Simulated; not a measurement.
Take BN in the h-BN type structure (space group P6_3/mmc, No. 194; a = 2.506 Å, c = 6.614 Å; layered, stacked along the Cartesian z axis) as the base. Axes: x lies along a and z along c of the hexagonal cell.

Structures relaxed with PBE-D3(BJ) (PAW, spin-orbit coupling left out).

Base:

Simulated powder pattern, Mo Kα, λ = 0.71073 Å (kinematic, ideal powder, no thermal factors, no anomalous dispersion; the 10 strongest lines at most, above 2 %, up to 2θ = 40°):

```tsv
2θ (°)	I/Imax (%)	hkl
12.34	100	(002)
18.85	18	(100)
19.84	5.8	(101)
22.59	18	(102)
24.82	8.4	(004)
31.35	5.2	(104)
32.95	8.7	(110)
35.30	13	(112)
```

After one change:

Simulated powder pattern, Mo Kα, λ = 0.71073 Å (kinematic, ideal powder, no thermal factors, no anomalous dispersion; the 10 strongest lines at most, above 2 %, up to 2θ = 40°):

```csv
2θ (°),I/Imax (%)
12.41,100
19.50,16
20.48,5.2
23.18,17
24.96,8.4
31.87,5.0
34.12,7.7
36.44,12
```

**Question.** Which change produced these results?
A) biaxial strain +1.13 %, plane normal [001], relaxed out of plane
B) biaxial strain −3.34 %, plane normal [001], relaxed out of plane
C) biaxial strain +0.69 %, plane normal [001], relaxed out of plane
D) tensor shear ε_xy = +3.00 %

**Answer.** B, biaxial strain −3.34 %, plane normal [001], relaxed out of plane. Its volume per atom is 8.36 Å³ against 9.00 Å³, and its space group is P6_3/mmc (No. 194).

Stability against distortions was not tested.
